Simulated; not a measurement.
An H-capped wurtzite InN nanowire along [0001], 12 atoms a period besides the caps, relaxed period 5.780 Å, atoms relaxed at each strain.

```
strain  energy (meV a period)  axial force (nN)
------  ---------------------  ----------------
-0.015                  +14.5             -0.50
+0.015                  +11.2             +0.44
```

The numbers are results of PBE (plane waves to 420 eV, PAW), not measurements. Mesh 1×1×6. No spin polarisation. It repeats along c; a and b span vacuum. An idealised model, cut from the bulk lattice. Symmetry and one short period hold its shape; lower forms weren't sought. Values not marked SOC lack spin–orbit coupling. Buckling under compression is shut out by symmetry and the short period. Energies are free energies at a Fermi–Dirac width of 0.02 eV, from the unstrained cell.

Largest distance between nuclei across the axis 7.7 Å.

Question: Work out the axial stiffness dF/dε in two ways, and what it means for a modulus.

Answer: From the forces: (+0.44 − (-0.50))/0.030 = 31.3 nN. From the energies: (E₊ + E₋)/(ε² c) = 0.0257 eV/(0.015² × 5.780 Å) = 19.76 eV/Å = 31.7 nN. The two agree to within 2 %. A modulus needs an area, which is a convention at this size: a disc as wide as the nuclei (7.7 Å) gives 67 GPa, one 2.5 Å wider 38 GPa.
